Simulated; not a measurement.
RuSb₂ (Pnnm, No. 58), treated with r²SCAN (plane waves, PAW).

Settings: plane-wave cutoff 560 eV, 10×8×18 k mesh (along the axes of the cell as run), Fermi–Dirac smearing 0.05 eV, no spin polarisation, scalar-relativistic PAW data made under PBE.

Cell (relaxed at this level):

```cif
data_Ru2Sb4
_chemical_formula_sum 'Sb4 Ru2'
_space_group_name_H-M_alt 'P 1'
_space_group_IT_number 1
_cell_length_a 5.97911
_cell_length_b 6.71377
_cell_length_c 3.21405
_cell_angle_alpha 90.000
_cell_angle_beta 90.000
_cell_angle_gamma 90.000
loop_
_space_group_symop_operation_xyz
  'x, y, z'
loop_
_atom_site_label
_atom_site_type_symbol
_atom_site_fract_x
_atom_site_fract_y
_atom_site_fract_z
_atom_site_occupancy
Sb1 Sb 0.18254 0.35882 0.00000 1
Sb2 Sb 0.81746 0.64118 0.00000 1
Sb3 Sb 0.68254 0.14118 0.50000 1
Sb4 Sb 0.31746 0.85882 0.50000 1
Ru1 Ru 0.00000 0.00000 0.00000 1
Ru2 Ru 0.50000 0.50000 0.50000 1
```

### Question
Predict the band gap, direct gap at Γ and bulk modulus B0.

### Answer

- band gap: 0.15 eV (on the SCF k mesh)
- direct gap at Γ: 2.59 eV
- bulk modulus B0: 124 GPa

Measured, for comparison: band gap 0.29 eV (temperature not stated, not corrected to a static lattice, indirect, transport; as tabulated in Tomczak (2018), arXiv:1802.07220).

Note: the bulk modulus is −V dP/dV from two relaxed cells at ±2 % in volume.

Spin–orbit coupling is not included; it can shift the gaps, and its effect was not computed here.

The computed numbers hold no vibrational or temperature effects.

It cost roughly 18 core-minutes of CPU time.

The program is an electronic-structure code.
